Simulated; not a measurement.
Worked calculations on one periodic cell of amorphous Al$_{30}$O$_{48}$H$_{6}$: Al30O48H6, 84 atoms, volume 894.6 Å³, made by a melt-quench on the CHGNet potential and relaxed with DFT. O atoms were pushed apart under 1.9 Å during the dynamics, to hinder bonds among them. It is a model cell: composition and starting density were chosen by hand, and all elements were melted together. Cycles of charging were run to anneal it. Method: PBE, scalar-relativistic without spin-orbit coupling (plane waves to 420 eV, PAW). Sampling: a 2×2×2 Γ-centred mesh; Fermi-Dirac width 0.02 eV; no spin polarisation. Its volume was relaxed, its shape was held as a cube, and it stands at a mean pressure of 0.1 GPa with stress components up to 1.7 GPa; the relaxation ran on the zone centre alone. Its density went from a set 2.95 to 2.94 g/cm³. The cell is small and was quenched far faster than a real film, so it is one sample of the glass.

Problem. Count formal charges (Al +3, O -2, H +1). What does the count lead one to expect at the Fermi level, and what does the calculation give?

Solution. 30 × (+3) + 48 × (-2) + 6 × (+1) = 0. The charges balance, so the anion-derived valence states can be full and a gap can open. On this mesh the highest filled and lowest empty level lie 3.16 eV apart; localised defect or tail levels set that (at the zone centre the more localised edge state sits most on one O atom with neighbours Al 1.75 Å, Al 1.82 Å, Al 1.87 Å), and the nearest spread-out levels lie 3.9 eV apart.

Four energies for an added electron at PBE on the zone centre alone (charged cells in a uniform background, spin-polarised): neutral at the neutral geometry -43559.452 eV; charged at the neutral geometry -43551.274 eV; charged and relaxed -43551.295 eV; neutral at the charged geometry -43559.429 eV.

Problem. Find the two relaxation energies and their sum, the reorganisation energy.

Solution. On charging: -43551.274 − (-43551.295) = 0.021 eV. On discharging: -43559.429 − (-43559.452) = 0.023 eV. The sum is 0.044 eV. The carrier's level spreads over 69 of the 84 atoms' worth, more than a fifth of the atoms or a third of the atoms of its main element (six at least), and the sum is small, so it counts as a band carrier, whose relaxation energy shrinks as the cell grows. PBE's self-interaction favours spread-out carriers, so a hybrid can localise more.

Four energies for a hole at PBE on the zone centre alone (charged cells in a uniform background, spin-polarised): neutral at the neutral geometry -43559.452 eV; charged at the neutral geometry -43564.086 eV; charged and relaxed -43564.375 eV; neutral at the charged geometry -43558.966 eV.

Problem. Find the two relaxation energies and their sum, the reorganisation energy.

Solution. On charging: -43564.086 − (-43564.375) = 0.289 eV. On discharging: -43558.966 − (-43559.452) = 0.486 eV. The sum is 0.775 eV. The carrier's level spreads over 5 of the 84 atoms' worth, so it counts as localised, most on one O atom with neighbours Al 1.75 Å, Al 1.82 Å, Al 1.87 Å (neutral geometry). The values are uncorrected: the image energy of a point charge in this cell, 2.84 × 14.40 / (2 × 9.6) = 2.1 eV before screening, is screened by electrons alone at the fixed geometry and by ions too after relaxing, and the carrier can be spread before it relaxes, so each term can be off by up to that value times 1/ε∞, some tenths of an eV. PBE's self-interaction favours spread-out carriers, so a hybrid can localise more.
